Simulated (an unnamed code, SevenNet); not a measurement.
For 1T (CdI2-type) CaI2, the machine-learned potential SevenNet-0 (trained on PBE and PBE+U data) gives:

| Quantity | Value |
|---|---|
| equilibrium lattice constant a | 4.580 Å |
| c axis length | 7.539 Å |

Task: What does HSE06-D3(BJ) in the unnamed code (plane waves, PAW) give for the same quantities?

Result: 
- lattice constant a: 4.408 Å (shrinks by 3.8 %)
- lattice parameter c: 6.784 Å (decreases by 10 %)

Changes are worked out from the printed values.

Unless a cell is named, each level is at its own relaxed cell (SevenNet-0 45.65, HSE06-D3(BJ) 38.05 Å³/atom).

The unnamed code's density-functional and Hartree–Fock values are scalar-relativistic unless marked +SOC, with PAW data made under PBE.

The unnamed code is a first-principles code.
